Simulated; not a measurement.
A geometry from early in the relaxation of Hf on the 1x1 (0001) surface of hcp Ru, one in a 2x2 cell, started at the site 'hollow Ru-Ru-Ru over Ru at depth 2.1 Å'.

```yaml
crystal:
  lattice:
    - [5.44280, 0.00000, 0.00000]
    - [-2.72140, 4.71360, 0.00000]
    - [0.00000, 0.00000, 25.50000]
  atoms:
    - { symbol: Ru, position: [0.33333, 0.16667, 0.37633] }
    - { symbol: Ru, position: [0.33333, 0.66667, 0.37633] }
    - { symbol: Ru, position: [0.83333, 0.16667, 0.37633] }
    - { symbol: Ru, position: [0.83333, 0.66667, 0.37633] }
    - { symbol: Ru, position: [0.16667, 0.33333, 0.45766] }
    - { symbol: Ru, position: [0.16667, 0.83333, 0.45766] }
    - { symbol: Ru, position: [0.66667, 0.33333, 0.45766] }
    - { symbol: Ru, position: [0.66667, 0.83333, 0.45766] }
    - { symbol: Ru, position: [0.33333, 0.16667, 0.54234] }
    - { symbol: Ru, position: [0.33333, 0.66667, 0.54234] }
    - { symbol: Ru, position: [0.83333, 0.16667, 0.54234] }
    - { symbol: Ru, position: [0.83333, 0.66667, 0.54234] }
    - { symbol: Ru, position: [0.16667, 0.33333, 0.62367] }
    - { symbol: Ru, position: [0.16667, 0.83333, 0.62367] }
    - { symbol: Ru, position: [0.66667, 0.33333, 0.62367] }
    - { symbol: Ru, position: [0.66667, 0.83333, 0.62367] }
    - { symbol: Hf, position: [0.33333, 0.16667, 0.73739] }
```

Slab: 17 atoms, 6.3 Å thick at the start under the adsorbate (thin: gaps and levels are the slab's own); k 6x6x1, smearing 0.1 eV, dipole-corrected; one frame; start symmetry kept, larger cells not searched; spin-polarised, no spin-orbit, no U, no dispersion correction.

### Question
Which of the free atoms feel forces over three tenths of the largest in PBE, and what are they? Held atoms (counted from 1): 1, 2, 3, 4, 5, 6, 7, 8.

### Answer


| atom | Fx (eV/Å) | Fy | Fz |
|---|---|---|---|
| Hf17 | 0.00 | 0.00 | -3.50 |
| Ru13 | 0.09 | -0.05 | 1.13 |
| Ru14 | 0.00 | 0.11 | 1.13 |
| Ru15 | -0.09 | -0.05 | 1.13 |
